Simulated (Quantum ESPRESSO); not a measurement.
Output of a Quantum ESPRESSO run (abridged):

```
     Message from routine setup:
     using ibrav=0 with symmetry is DISCOURAGED, use correct ibrav instead
     G-vector sticks info
     --------------------
     sticks:   dense  smooth     PW     G-vecs:    dense   smooth      PW
     Sum         519     343    123                10155     5453    1173

     bravais-lattice index     =            0
     lattice parameter (alat)  =       7.3475  a.u.
     unit-cell volume          =     247.7708 (a.u.)^3
     number of atoms/cell      =            2
     number of atomic types    =            1
     number of electrons       =         8.00
     number of Kohn-Sham states=            8
     kinetic-energy cutoff     =      30.0000  Ry
     charge density cutoff     =     180.0000  Ry
     scf convergence threshold =      1.0E-09
     mixing beta               =       0.7000
     number of iterations used =            8  plain     mixing
     Exchange-correlation= LDA
                           (   1   1   0   0   0   0   0)

     crystal axes: (cart. coord. in units of alat)
               a(1) = (  -0.660152   0.660152   0.358326 )
               a(2) = (   0.660152  -0.660152   0.358326 )
               a(3) = (   0.660152   0.660152  -0.358326 )

     reciprocal axes: (cart. coord. in units 2 pi/alat)
               b(1) = (  0.000000  0.757401  1.395377 )
               b(2) = (  0.757401  0.000000  1.395377 )
               b(3) = (  0.757401  0.757401  0.000000 )

     ./Ge.pz-n-rrkjus_psl.1.0.0.UPF
     Pseudo is Ultrasoft + core correction, Zval =  4.0
     Using radial grid of 1207 points,  4 beta functions with:
     Q(r) pseudized with 0 coefficients

     atomic species   valence    mass     pseudopotential
     Ge                4.00    72.63000     Ge( 1.00)

     16 Sym. Ops., with inversion, found ( 8 have fractional translation)

   Cartesian axes

     site n.     atom                  positions (alat units)
         1        Ge     tau(   1) = (   0.6601524   0.0000000   0.1791630  )
         2        Ge     tau(   2) = (   0.0000000   0.0000000   0.3583261  )

     number of k points=   196  Fermi-Dirac smearing, width (Ry)=  0.0073

     Number of k-points >= 100: set verbosity='high' to print them.

     Dense  grid:    10155 G-vectors     FFT dimensions: (  32,  32,  32)

     Smooth grid:     5453 G-vectors     FFT dimensions: (  32,  32,  30)

     Initial potential from superposition of free atoms

     starting charge       7.9988, renormalised to       8.0000

     Self-consistent Calculation

     iteration #  1     ecut=    30.00 Ry     beta= 0.70
     Davidson diagonalization with overlap
     ethr =  1.00E-02,  avg # of iterations =  2.6

     Threshold (ethr) on eigenvalues was too large:
     Diagonalizing with lowered threshold

     Davidson diagonalization with overlap
     ethr =  7.45E-05,  avg # of iterations =  3.3

     total energy              =     -23.72835737 Ry
     estimated scf accuracy    <       0.00579996 Ry

     iteration #  2     ecut=    30.00 Ry     beta= 0.70
     Davidson diagonalization with overlap
     ethr =  7.25E-05,  avg # of iterations =  1.0

     total energy              =     -23.72842147 Ry
     estimated scf accuracy    <       0.00040868 Ry

     iteration #  3     ecut=    30.00 Ry     beta= 0.70
     Davidson diagonalization with overlap
     ethr =  5.11E-06,  avg # of iterations =  1.7

     total energy              =     -23.72843148 Ry
     estimated scf accuracy    <       0.00000189 Ry

     iteration #  4     ecut=    30.00 Ry     beta= 0.70
     Davidson diagonalization with overlap
     ethr =  2.36E-08,  avg # of iterations =  2.1

     total energy              =     -23.72843203 Ry
     estimated scf accuracy    <       0.00000002 Ry

     iteration #  5     ecut=    30.00 Ry     beta= 0.70
     Davidson diagonalization with overlap
     ethr =  2.72E-10,  avg # of iterations =  2.1

     End of self-consistent calculation

     Number of k-points >= 100: set verbosity='high' to print the bands.

     the Fermi energy is     7.5225 ev

!    total energy              =     -23.72843203 Ry
     estimated scf accuracy    <          3.5E-10 Ry
     smearing contrib. (-TS)   =      -0.00174165 Ry
     internal energy E=F+TS    =     -23.72669039 Ry

     The total energy is F=E-TS. E is the sum of the following terms:
     one-electron contribution =       7.66682341 Ry
     hartree contribution      =       0.26984948 Ry
     xc contribution           =     -13.31585651 Ry
     ewald contribution        =     -18.34750677 Ry

     convergence has been achieved in   5 iterations

     Forces acting on atoms (cartesian axes, Ry/au):

     atom    1 type  1   force =     0.00000000    0.00000000    0.00000000
     atom    2 type  1   force =     0.00000000    0.00000000    0.00000000

     Total force =     0.000000     Total SCF correction =     0.000000

          total   stress  (Ry/bohr**3)                   (kbar)     P=      -18.31
  -0.00015495  -0.00000000  -0.00000000          -22.79       -0.00       -0.00
  -0.00000000  -0.00015495  -0.00000000           -0.00      -22.79       -0.00
  -0.00000000  -0.00000000  -0.00006347           -0.00       -0.00       -9.34

   JOB DONE.
```

Problem. Reconstruct the input of this run.

Solution. Other spellings and defaults could give the same log, and not every line can be read from it. The input that was run (DFT, LDA (PZ), plane waves, PSlibrary ultrasoft (LDA) pseudopotentials):

```fortran
&control
  calculation = 'scf',
  outdir = './tmp',
  pseudo_dir = './',
  tprnfor = .true.,
  tstress = .true.,
/
&system
  ibrav = 0,
  nat = 2,
  ntyp = 1,
  ecutwfc = 30,
  ecutrho = 180,
  occupations = 'smearing',
  smearing = 'fermi-dirac',
  degauss = 0.0073499,
/
&electrons
  conv_thr = 1.0d-9,
  mixing_beta = 0.7,
/
ATOMIC_SPECIES
Ge    72.6300  Ge.pz-n-rrkjus_psl.1.0.0.UPF
ATOMIC_POSITIONS crystal
Ge    0.25000000    0.75000000    0.50000000
Ge    0.50000000    0.50000000    0.00000000
K_POINTS automatic
13 13 13  0 0 0
CELL_PARAMETERS angstrom
  -2.56676700     2.56676700     1.39322300
   2.56676700    -2.56676700     1.39322300
   2.56676700     2.56676700    -1.39322300
```

The starting cell comes from a database of computed structures (which also holds hypothetical and non-ambient phases and stackings), without a prior relaxation at this level. Its lattice was rescaled by up to half a per cent.
